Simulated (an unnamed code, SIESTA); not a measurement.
A SIESTA input for a self-consistent single point of Mg₂Sn (Fm-3m, 3 atoms in the cell) (DFT, GGA PBE, numerical atomic orbitals DZP, PseudoDojo PBE standard norm-conserving potentials (rewritten from UPF to PSML)):

```
# files in the folder: Mg.psml Sn.psml (PseudoDojo PBE standard)
SystemName  Mg2Sn
SystemLabel siesta

NumberOfAtoms                3
NumberOfSpecies              2
%block ChemicalSpeciesLabel
  1 12 Mg
  2 50 Sn
%endblock ChemicalSpeciesLabel
LatticeConstant              1.0 Ang
%block LatticeVectors
     0.000000000    3.328777000    3.328777000
     3.328777000    0.000000000    3.328777000
     3.328777000    3.328777000    0.000000000
%endblock LatticeVectors
AtomicCoordinatesFormat      Fractional
%block AtomicCoordinatesAndAtomicSpecies
     0.250000000    0.250000000    0.250000000  1
     0.750000000    0.750000000    0.750000000  1
     0.000000000    0.000000000    0.000000000  2
%endblock AtomicCoordinatesAndAtomicSpecies

XC.functional                GGA
XC.authors                   PBE
PAO.BasisSize                DZP
PAO.EnergyShift              0.005 Ry
MeshCutoff                   400 Ry
%block kgrid.MonkhorstPack
    6   0   0  0.0
    0   6   0  0.0
    0   0   6  0.0
%endblock kgrid.MonkhorstPack
OccupationFunction           MP
OccupationMPOrder            0
ElectronicTemperature        0.272 eV

MaxSCFIterations             150
SCF.Mixer.Method             Pulay
SCF.Mixer.Weight             0.2
SCF.Mixer.History            6
SCF.DM.Tolerance             1.0E-04
Diag.ParallelOverK           true
WriteForces                  true
Charge.Mulliken              end
```

Task: Give the unnamed-code input for the same structure, mesh, smearing and functional.

Result: One input that does it (others would too):

Unnamed-code input:
```yaml
# Mg2Sn
crystal:
  lattice:
    - [0.000000, 3.328777, 3.328777]
    - [3.328777, 0.000000, 3.328777]
    - [3.328777, 3.328777, 0.000000]
  atoms:
    - { symbol: Mg, position: [0.250000, 0.250000, 0.250000] }
    - { symbol: Mg, position: [0.750000, 0.750000, 0.750000] }
    - { symbol: Sn, position: [0.000000, 0.000000, 0.000000] }
kpoints:
  mp_grid: { grid: [6, 6, 6] }
hamiltonian:
  xc: pbe
  pseudopotentials: { paw: { folder: ./paw }, kind: paw }
scf:
  occupations: { method: gaussian, width: 0.272 }
output:
  forces: true
  eigenvalues: true
  stress: true
```

Basis, cutoffs, solver keys and any potentials are the target program's own. This input uses DFT, PBE, plane waves, PAW files. Both were run: pressure 5.35 GPa in SIESTA and 3.31 in the unnamed code. The unnamed code's pressure is the one without its finite-basis correction.

On the unnamed code: the starting cell comes from a database of computed structures (which also holds hypothetical and non-ambient phases and stackings), without a prior relaxation at this level. Its lattice was rescaled by a random factor within 2.5 % of one. With a pressure of about 3 GPa the cell is away from its equilibrium volume at this level.

On SIESTA: the starting cell comes from a database of computed structures (which also holds hypothetical and non-ambient phases and stackings), without a prior relaxation at this level. Its lattice was rescaled by a random factor within 2.5 % of one. Values carry the incompleteness of an atom-centred basis. With a pressure of about 5 GPa the cell is away from its equilibrium volume at this level.
